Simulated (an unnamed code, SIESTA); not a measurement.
An unnamed-code input for a self-consistent single point of Tl (P6_3/mmc, 4 atoms in the cell) (DFT, PBE with spin-orbit coupling, plane waves, PAW files):

Unnamed-code input:
```yaml
crystal:
  lattice:
    - [3.47706200, 0.00000000, 0.00000000]
    - [-1.73853100, 3.01122400, 0.00000000]
    - [0.00000000, 0.00000000, 11.16421000]
  atoms:
    - { symbol: Tl, position: [0.00000000, 0.00000000, 0.00000000] }
    - { symbol: Tl, position: [0.00000000, 0.00000000, 0.50000000] }
    - { symbol: Tl, position: [0.33333300, 0.66666700, 0.25000000] }
    - { symbol: Tl, position: [0.66666700, 0.33333300, 0.75000000] }
basis:
  ecutwfc: 420.0
kpoints:
  mp_grid: { grid: [11, 11, 3] }
hamiltonian:
  xc: pbe
  pseudopotentials: { paw: { folder: ./paw }, kind: paw_fr }
magnetization:
  noncollinear: true
  spin_orbit: true
scf:
  occupations: { method: fermi_dirac, width: 0.1 }
output:
  forces: true
  eigenvalues: true
  stress: true
```

### Question
Write the same calculation as an input for SIESTA.

### Answer
This is the input that was run; spellings and numerical settings could be chosen otherwise.

```
# files in the folder: Tl.psml (PseudoDojo PBE fully relativistic)
SystemName  Tl
SystemLabel siesta

NumberOfAtoms                4
NumberOfSpecies              1
%block ChemicalSpeciesLabel
  1 81 Tl
%endblock ChemicalSpeciesLabel
LatticeConstant              1.0 Bohr
%block LatticeVectors
     6.570694898    0.000000000    0.000000000
    -3.285347449    5.690388660    0.000000000
     0.000000000    0.000000000   21.097299298
%endblock LatticeVectors
AtomicCoordinatesFormat      Ang
%block AtomicCoordinatesAndAtomicSpecies
     0.000000000    0.000000000    0.000000000  1
     0.000000000    0.000000000    5.582105000  1
    -0.000001739    2.007483670    2.791052500  1
     1.738532739    1.003740330    8.373157500  1
%endblock AtomicCoordinatesAndAtomicSpecies

XC.functional                GGA
XC.authors                   PBE
PAO.BasisSize                DZP
PAO.EnergyShift              0.005 Ry
MeshCutoff                   400 Ry
%block kgrid.MonkhorstPack
   11   0   0  0.0
    0  11   0  0.0
    0   0   3  0.0
%endblock kgrid.MonkhorstPack
OccupationFunction           FD
ElectronicTemperature        0.1 eV
Spin                         spin-orbit
%block DM.InitSpin
  1 0.00 0.00 0.00
  2 0.00 0.00 0.00
  3 0.00 0.00 0.00
  4 0.00 0.00 0.00
%endblock DM.InitSpin

MaxSCFIterations             150
SCF.Mixer.Method             Pulay
SCF.Mixer.Weight             0.1
SCF.Mixer.History            6
SCF.DM.Tolerance             1.0E-05
Diag.ParallelOverK           true
WriteForces                  true
```

Basis, cutoffs, solver keys and any potentials are the target program's own. This input uses DFT, GGA PBE with spin-orbit coupling, numerical atomic orbitals DZP, PseudoDojo PBE fully relativistic norm-conserving potentials (rewritten from UPF to PSML). Both were run: size of the net moment 0.00 μB/atom in the unnamed code and 0.00 in SIESTA.

On the unnamed code: the starting cell comes from a database of computed structures (which also holds hypothetical and non-ambient phases and stackings), without a prior relaxation at this level. Its lattice was rescaled by a random factor within 2.5 % of one.

On SIESTA: the starting cell comes from a database of computed structures (which also holds hypothetical and non-ambient phases and stackings), without a prior relaxation at this level. Its lattice was rescaled by a random factor within 2.5 % of one. Values carry the incompleteness of an atom-centred basis.
